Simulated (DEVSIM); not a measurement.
Structure: In0.49Ga0.51P p-n junction from an implanted or diffused profile, at 250 K.

```tsv
layer (left to right)	material	thickness (μm)	Nd (cm⁻³)	τn (s)	τp (s)
1	In0.49Ga0.51P	110	6.5e15	2.9e-8	2.9e-8
```

Added acceptor profile: 2.4e17 cm⁻³ × exp(−(x − 0.056 μm)²/(2·(0.034 μm)²)). Left contact: ohmic. Right contact: ohmic. Voltage is applied to the left contact. Recombination: SRH at mid-gap, radiative, Auger. Mobility is μmin + (μ − μmin)/(1 + (N/Nref)^α).

This is a model device: material constants are rounded textbook-type values typed into the input, and sizes, dopings and lifetimes were drawn at random. Values at 300 K; Nc and Nv go as T^1.5, mobilities as T to minus their exponent, the gap by Varshni's rule with the affinity fixed.

```tsv
parameter	In0.49Ga0.51P
gap (eV)	1.89
affinity (eV)	4
permittivity	11.8
Nc (cm⁻³)	9e17
Nv (cm⁻³)	1.3e19
μn (cm²/Vs)	1500
μp (cm²/Vs)	80
μn,min	400
μp,min	15
Nref,n	2e16
Nref,p	1.5e17
αn	0.7
αp	0.8
T exponent of μn	1.66
T exponent of μp	2
B (cm³/s)	1e-10
Cn (cm⁶/s)	3e-30
Cp (cm⁶/s)	3e-30
Varshni α (eV/K)	0.0005
Varshni β (K)	250
```

Simulated with DEVSIM: 1D drift-diffusion, Boltzmann statistics, complete ionisation; no tunnelling, impact ionisation, image-force lowering or self-heating.

Base results: potential step across the device at zero bias (V) 1.697.

**Question.** What follows from this one change: peak of the profile 2.4e+17 → 2.4e+16 cm^-3?

**Answer.** potential step across the device at zero bias 1.697 → 0.065 V.

**Question.** What follows from this one change: doping Nd of layer 1 6.5e+15 → 2e+14 cm^-3?

**Answer.** potential step across the device at zero bias 1.697 → 1.625 V.

**Question.** What follows from this one change: temperature 250 → 450 K?

**Answer.** potential step across the device at zero bias 1.697 → 1.377 V.
